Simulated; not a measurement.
**TiAl: response to strain**

The reference is TiAl (space group P4/mmm, No. 123; relaxed with 0.1 eV smearing).

```
CELL_PARAMETERS angstrom
      2.81271     0.00000     0.00000
      0.00000     2.81271     0.00000
      0.00000     0.00000     4.06160
ATOMIC_POSITIONS crystal
  Ti 0.00000 0.00000 0.00000
  Al 0.50000 0.50000 0.50000
```

Cartesian axes are those of the cell as printed.

Strains are applied to the cell and any free atomic positions relax; under biaxial strain the out-of-plane vector relaxes too.

Computed with plane-wave PAW DFT at the r2SCAN level (unnamed code 500 eV), no SOC.

Notes on the quantities. pressure: mean of the normal stresses, compression positive.

```json
[
 {"change": "base", "volume per atom": "16.07 Å³", "pressure": "0.0 GPa"},
 {"change": "biaxial strain −3.00 %, plane normal [001], relaxed out of plane", "volume per atom": "15.54 Å³", "pressure": "4.3 GPa"},
 {"change": "biaxial strain −2.50 %, plane normal [001], relaxed out of plane", "volume per atom": "15.63 Å³", "pressure": "3.5 GPa"},
 {"change": "biaxial strain −2.00 %, plane normal [001], relaxed out of plane", "volume per atom": "15.72 Å³", "pressure": "2.7 GPa"},
 {"change": "biaxial strain −1.50 %, plane normal [001], relaxed out of plane", "volume per atom": "___", "pressure": "___"},
 {"change": "biaxial strain −1.00 %, plane normal [001], relaxed out of plane", "volume per atom": "15.89 Å³", "pressure": "1.3 GPa"},
 {"change": "biaxial strain −0.50 %, plane normal [001], relaxed out of plane", "volume per atom": "15.98 Å³", "pressure": "0.7 GPa"}
]
```

Question: Some entries are withheld; estimate them.

Answer: 
- biaxial strain −1.50 %, plane normal [001], relaxed out of plane, volume per atom: 15.81 Å³
- biaxial strain −1.50 %, plane normal [001], relaxed out of plane, pressure: 2.0 GPa

No phonon test of stability was made. All final runs are without spin polarisation.
